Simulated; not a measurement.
```xyz
10
Lattice="5.7700 0.0000 0.0000 0.0000 5.7700 0.0000 0.0000 0.0000 11.9684" Properties=species:S:1:pos:R:3 pbc="T T T"
Cs     0.0000     0.0000    -0.0213
I      2.8850     2.8850     0.0787
Ge     2.8850     2.8850     3.1194
I      2.8850     0.0000     3.1618
I      0.0000     2.8850     3.1618
Cs     0.0000     0.0000     6.1220
Br     2.8850     2.8850     5.9876
Ca     2.8850     2.8850     8.8600
Br     2.8850     0.0000     8.9366
Br     0.0000     2.8850     8.9366
```

These are PBE (plane waves to 420 eV, PAW) values and carry that method's errors. Spin–orbit coupling is left out; PBE gaps are too small against experiment; with elements this heavy it can move edges by tenths of an eV. Its k-point mesh 4×4×2, Fermi–Dirac width 0.01 eV.

### Question
This cell holds two materials in layers. Name them, and give its gap.

### Answer
A (001) superlattice of 1 unit cells of CsGeI3 and 1 of CsCaBr3 (both in the cubic perovskite type), in-plane lattice that of CsCaBr3; the cell holds Cs2I3Ge1Br3Ca1 (CsGeI3 and CsCaBr3 held in this type, which need not be the stable form; untilted, as the cell's symmetry holds it, where a distortion can lie lower).
| Item | Result |
|---|---|
| PBE gap of the superlattice over the mesh and listed points off it | 0.88 eV |
